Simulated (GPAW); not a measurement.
GPAW 25.7.0, DFT, PBE, plane waves, PAW datasets of gpaw-data 1.0.1: TiGe2 (from the phase in space group 70, mp-567889) (Ti2Ge4), 6 atoms. Basis and mesh were picked for this test and aren't claimed converged.

```yaml
cell: 6.14, 5.05, 4.99 Å; 75.5, 52.7, 51.8°
task: scf
mode.name: pw
mode.ecut: 500 eV
xc: PBE
k mesh: 6×6×6
kpts.gamma: true
occupations.name: fermi-dirac
occupations.width: 0.02 eV
convergence.density (electrons an electron): 1e-05
maxiter: 150
parallel.kpt: 2
parallel.band: 1
parallel.domain: 1
parallel.sl_auto: false
parallel.augment_grids: true
eigensolver.name: dav (default)
eigensolver.niter: 2 (default)
mixer.method: separate (default)
convergence.eigenstates (eV² an electron): 4e-08 (default)
convergence.energy (eV an electron): 0.0005 (default)
k-points after symmetry: 46
bands: 28
electrons: 40
plane_waves: 2434
coarse_grid: 32*32*32
symmetry_operations: 4
```

One run each.

All on 2 ranks. Base settings, kept where nothing else is said: mixer.backend = pulay (default), mixer.beta = 0.05 (default), mixer.nmaxold = 5 (default), mixer.weight = 50 (default). The settings tried:
- mixer.backend = fft
- mixer.beta = 0.1, mixer.nmaxold = 3, mixer.weight = 1
- mixer.beta = 0.6, mixer.nmaxold = 8, mixer.weight = 1
- mixer.nmaxold = 16, mixer.weight = 100
- mixer.backend = broyden, mixer.beta = 0.2
- mixer.backend = broyden, mixer.beta = 0.4, mixer.nmaxold = 8
- mixer.beta = 0.1
- mixer.beta = 0.2
- mixer.beta = 0.4, mixer.nmaxold = 8, mixer.weight = 1
- mixer.beta = 0.1, mixer.nmaxold = 10
- the base settings
- mixer.beta = 0.2, mixer.nmaxold = 8, mixer.weight = 10
- mixer.backend = fft, mixer.beta = 0.2
- mixer.beta = 0.3, mixer.nmaxold = 3, mixer.weight = 1

Problem. Name the extremes by SCF iterations: fewest, most, and any that don't converge.

Solution. Fewest SCF iterations, with those close behind: mixer.beta = 0.6, mixer.nmaxold = 8, mixer.weight = 1 (12); mixer.beta = 0.4, mixer.nmaxold = 8, mixer.weight = 1 (13); mixer.backend = broyden, mixer.beta = 0.4, mixer.nmaxold = 8 (14); mixer.beta = 0.2, mixer.nmaxold = 8, mixer.weight = 10 (14). Most among those that reach the base run's result: mixer.backend = fft (34). All converged.

| setting | SCF iterations | end |
|---|---|---|
| mixer.beta = 0.6, mixer.nmaxold = 8, mixer.weight = 1 | 12 | converged |
| mixer.beta = 0.4, mixer.nmaxold = 8, mixer.weight = 1 | 13 | converged |
| mixer.backend = broyden, mixer.beta = 0.4, mixer.nmaxold = 8 | 14 | converged |
| mixer.beta = 0.2, mixer.nmaxold = 8, mixer.weight = 10 | 14 | converged |
| mixer.backend = fft, mixer.beta = 0.2 | 16 | converged |
| mixer.backend = broyden, mixer.beta = 0.2 | 16 | converged |
| mixer.beta = 0.3, mixer.nmaxold = 3, mixer.weight = 1 | 16 | converged |
| mixer.beta = 0.2 | 17 | converged |
| mixer.beta = 0.1, mixer.nmaxold = 10 | 19 | converged |
| mixer.beta = 0.1, mixer.nmaxold = 3, mixer.weight = 1 | 20 | converged |
| mixer.beta = 0.1 | 24 | converged |
| mixer.nmaxold = 16, mixer.weight = 100 | 24 | converged |
| the base settings | 26 | converged |
| mixer.backend = fft | 34 | converged |
